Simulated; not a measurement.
The reference is Ge in the diamond structure (space group Fd-3m, No. 227; a = 5.674 Å). Axes: x, y, z lie along the cube axes.

Method: r2SCAN, without spin-orbit coupling.

Before the change:

| Item | Value |
|---|---|
| Valley order | Γ 0.36 eV; L along ⟨111⟩ 0.44 eV; a point along ⟨100⟩, about 0.9 Å⁻¹ from Γ 0.79 eV |
| Shortest interatomic distance | 2.457 Å |
| Pressure | 0.0 GPa |

Now apply this change: the cell is stretched by 2.50 % along z with no lateral relaxation, atoms relaxed at fixed cell.

**Question.** What happens to the valley order?

**Answer.** The valley order (the lowest conduction-band minima on the path, energy above the VBM, named in the base's zone) changes from Γ 0.36 eV; L along ⟨111⟩ 0.44 eV; a point along ⟨100⟩, about 0.9 Å⁻¹ from Γ 0.79 eV to Γ 0.05 eV; L along [1-11] 0.27 eV; a point along [100], about 0.9 Å⁻¹ from Γ 0.67 eV; a point along [001], about 0.9 Å⁻¹ from Γ 0.91 eV.

**Question.** Predict the new shortest interatomic distance.

**Answer.** The shortest interatomic distance increases by 0.021 Å (2.457 Å → 2.478 Å).

**Question.** How does this affect the pressure?

**Answer.** The pressure (mean of the normal stresses, compression positive) goes from zero to -1.6 GPa.

**Question.** What happens to the energy relative to the base?

**Answer.** The energy increases by 5.4 meV/atom.

The levels and masses belong to the bands next to the band gap. The cells carry an imposed strain or load. No phonon test of stability was made. The strained cell's gap at Γ is only about as wide as the smearing (0.05 eV).
